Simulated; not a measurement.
Consider this model of amorphous gallium oxide (Ga28O42). The frame is taken from the quench, at a set temperature of 300 K (mean kinetic temperature of the stretch 310 K), run with the CHGNet potential and a short-range wall. O atoms were pushed apart under 1.9 Å during the dynamics, to hinder bonds among them. The volume is set by the preparation, not predicted. It is a model cell: composition and starting density were chosen by hand, and all elements were melted together. The stretch lasted under a few ps.

```yaml
crystal:
  lattice:
    - [9.74893, 0.00000, 0.00000]
    - [0.00000, 9.74893, 0.00000]
    - [0.00000, 0.00000, 9.74893]
  atoms:
    - { symbol: Ga, position: [0.03305, 0.22287, 0.65202] }
    - { symbol: Ga, position: [0.60050, 0.49061, 0.98805] }
    - { symbol: Ga, position: [0.86885, 0.18435, 0.98766] }
    - { symbol: Ga, position: [0.18392, 0.24537, 0.97545] }
    - { symbol: Ga, position: [0.83255, 0.43305, 0.22235] }
    - { symbol: Ga, position: [0.37581, 0.96646, 0.27555] }
    - { symbol: Ga, position: [0.86159, 0.48155, 0.80993] }
    - { symbol: Ga, position: [0.37169, 0.71262, 0.09490] }
    - { symbol: Ga, position: [0.73589, 0.77832, 0.67436] }
    - { symbol: Ga, position: [0.14005, 0.56216, 0.98295] }
    - { symbol: Ga, position: [0.49032, 0.45394, 0.28583] }
    - { symbol: Ga, position: [0.97235, 0.92363, 0.47623] }
    - { symbol: Ga, position: [0.37724, 0.59471, 0.74561] }
    - { symbol: Ga, position: [0.71660, 0.00964, 0.24732] }
    - { symbol: Ga, position: [0.76807, 0.70484, 0.37482] }
    - { symbol: Ga, position: [0.48883, 0.20489, 0.45686] }
    - { symbol: Ga, position: [0.00168, 0.94927, 0.79430] }
    - { symbol: Ga, position: [0.75900, 0.43128, 0.54827] }
    - { symbol: Ga, position: [0.09937, 0.94872, 0.11423] }
    - { symbol: Ga, position: [0.46093, 0.73480, 0.45193] }
    - { symbol: Ga, position: [0.27552, 0.97767, 0.62232] }
    - { symbol: Ga, position: [0.22371, 0.40747, 0.47410] }
    - { symbol: Ga, position: [0.64803, 0.88215, 0.96291] }
    - { symbol: Ga, position: [0.36262, 0.28453, 0.75379] }
    - { symbol: Ga, position: [0.35668, 0.99618, 0.93670] }
    - { symbol: Ga, position: [0.09538, 0.66071, 0.29246] }
    - { symbol: Ga, position: [0.87473, 0.71846, 0.05477] }
    - { symbol: Ga, position: [0.98726, 0.17227, 0.33859] }
    - { symbol: O, position: [0.97916, 0.86116, 0.98319] }
    - { symbol: O, position: [0.43610, 0.53729, 0.11504] }
    - { symbol: O, position: [0.92310, 0.83925, 0.65863] }
    - { symbol: O, position: [0.32837, 0.90391, 0.45599] }
    - { symbol: O, position: [0.36830, 0.33113, 0.37098] }
    - { symbol: O, position: [0.08877, 0.28089, 0.47264] }
    - { symbol: O, position: [0.40740, 0.74282, 0.64705] }
    - { symbol: O, position: [0.82734, 0.05323, 0.40078] }
    - { symbol: O, position: [0.89421, 0.25867, 0.19806] }
    - { symbol: O, position: [0.22403, 0.95419, 0.80360] }
    - { symbol: O, position: [0.08311, 0.04370, 0.59214] }
    - { symbol: O, position: [0.05085, 0.11481, 0.02154] }
    - { symbol: O, position: [0.97251, 0.60438, 0.89302] }
    - { symbol: O, position: [0.39269, 0.14542, 0.61896] }
    - { symbol: O, position: [0.64443, 0.28680, 0.51097] }
    - { symbol: O, position: [0.22169, 0.55644, 0.37813] }
    - { symbol: O, position: [0.06613, 0.99601, 0.29429] }
    - { symbol: O, position: [0.78131, 0.37029, 0.94608] }
    - { symbol: O, position: [0.49919, 0.45885, 0.81742] }
    - { symbol: O, position: [0.29244, 0.65181, 0.91533] }
    - { symbol: O, position: [0.74828, 0.58475, 0.66953] }
    - { symbol: O, position: [0.43016, 0.78741, 0.25945] }
    - { symbol: O, position: [0.68516, 0.91050, 0.78661] }
    - { symbol: O, position: [0.96953, 0.75193, 0.40435] }
    - { symbol: O, position: [0.95896, 0.57768, 0.16367] }
    - { symbol: O, position: [0.31173, 0.44869, 0.64427] }
    - { symbol: O, position: [0.82694, 0.51435, 0.38994] }
    - { symbol: O, position: [0.16132, 0.27252, 0.78734] }
    - { symbol: O, position: [0.90356, 0.36727, 0.66237] }
    - { symbol: O, position: [0.17274, 0.75476, 0.13149] }
    - { symbol: O, position: [0.55360, 0.56746, 0.42127] }
    - { symbol: O, position: [0.37466, 0.19772, 0.93459] }
    - { symbol: O, position: [0.91409, 0.12271, 0.79342] }
    - { symbol: O, position: [0.27706, 0.01427, 0.11271] }
    - { symbol: O, position: [0.73340, 0.04115, 0.05086] }
    - { symbol: O, position: [0.70100, 0.67285, 0.97806] }
    - { symbol: O, position: [0.47061, 0.85972, 0.99255] }
    - { symbol: O, position: [0.65261, 0.80694, 0.49732] }
    - { symbol: O, position: [0.76780, 0.81281, 0.20913] }
    - { symbol: O, position: [0.64226, 0.40880, 0.16836] }
    - { symbol: O, position: [0.15302, 0.40382, 0.07461] }
    - { symbol: O, position: [0.53350, 0.06583, 0.32196] }
```

Calculation: PBE, scalar-relativistic without spin-orbit coupling (plane waves to 420 eV, PAW). Sampling: the zone centre alone; Fermi-Dirac width 0.02 eV; no spin polarisation.

Q: What static pressure (without the ions' kinetic part) does the frame have on this sampling and cutoff?

A: -1.53 GPa

Q: Which atoms bear the largest forces, and how large is the r.m.s. force component?

A: O44 (2.80 eV/Å along [-0.20, 0.88, -0.43]), Ga1 (2.39 eV/Å along [-0.47, 0.07, 0.88]), Ga23 (2.21 eV/Å along [0.93, -0.30, -0.21]), O34 (1.90 eV/Å along [-0.69, -0.47, -0.56]), O54 (1.89 eV/Å along [-0.48, -0.74, -0.46]), Ga5 (1.73 eV/Å along [-0.49, -0.01, -0.87]), O33 (1.70 eV/Å along [0.55, -0.79, -0.28]), O58 (1.68 eV/Å along [0.00, -0.71, 0.71]). The r.m.s. component is 0.69 eV/Å.
